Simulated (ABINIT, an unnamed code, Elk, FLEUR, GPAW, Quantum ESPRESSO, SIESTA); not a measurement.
Code comparison for FeO (Fm-3m, 2 atoms in the cell)

Self-consistent single point, at a second geometry (lattice scaled by 0.98). First geometry:

```xyz
2
Lattice="0.0000 2.1338 2.1338 2.1338 0.0000 2.1338 2.1338 2.1338 0.0000" Properties=species:S:1:pos:R:3 pbc="T T T"
Fe     0.0000     0.0000     0.0000
O      2.1338     2.1338     2.1338
```
Moments meant for the start (each program seeds them in its own way; μB, in the order of the atoms Fe O): 4.0 0.0.

Shared settings, as the unnamed code writes them: kpoints.mp_grid.grid = 18 18 18; scf.occupations.method = fermi_dirac; scf.occupations.width = 0.1 eV. Potentials and cutoffs stand in the table.

```
code                                                                                                                                model  ΔF from the first geometry (meV/atom)  size of the net moment (μB/atom)           cutoff
----------------  -----------------------------------------------------------------------------------------------------------------------  -------------------------------------  --------------------------------  ---------------
ABINIT                                                                                                        PBE, PAW (JTH v2.0 PBE PAW)                                   44.1                              1.97            30 Ha
Quantum ESPRESSO                                                                           PBE, GBRV 1.5 ultrasoft (PBE) pseudopotentials                                   46.4                              1.99            50 Ry
GPAW                                                                                         PBE, GPAW PAW datasets PBE (gpaw-data 1.0.1)                                   53.2                              1.97           900 eV
Elk                                        PBE, all-electron FP-LAPW, Elk's shipped species files, APW+lo basis with extra local orbitals                                   46.1                              1.96       rgkmax 7.5
SIESTA            GGA PBE, numerical atomic orbitals DZP, PseudoDojo PBE standard norm-conserving potentials (rewritten from UPF to PSML)                                   47.0                              2.00      grid 300 Ry
FLEUR                                                                        PBE, all-electron FLAPW (FLEUR), scalar-relativistic valence                                   47.9                              1.97  Kmax 4.4 1/bohr
unnamed                                                                                                            PBE, default PAW files                                   44.6                              1.97          default
```

For ABINIT (by 0.5 GPa) the energy change implies a higher mean pressure, against the two pressures, than for the other programs: a sign of finite-basis (Pulay) stress.

All runs are ferromagnetic, the only order of the Fe moments that a cell with one Fe atom can hold. FeO's ground state is antiferromagnetic and needs a larger cell, so these values describe a higher magnetic state.

The spread over the programs that give each value: ΔF from the first geometry within 9.1 meV/atom; size of the net moment within 0.04 μB/atom.

SIESTA uses small atom-centred bases, whose incompleteness enters pressures, forces and empty levels differently from a plane-wave cutoff. Elk and FLEUR treat all electrons, but the usual bases taken here (sphere radii, linearisation, local orbitals, empty states) were not tested for convergence, so the values are no reference for the others. In the pressure, Quantum ESPRESSO (by 1.04) and SIESTA (by 1.89) lie more than 1 GPa from the median of the plane-wave programs.

The starting cell comes from a database of computed structures (which also holds hypothetical and non-ambient phases and stackings), without a prior relaxation at this level. Its lattice was rescaled by a random factor within 2.5 % of one. For this run, on top of that: lattice scaled by 0.98.

Keys are those of the unnamed code.
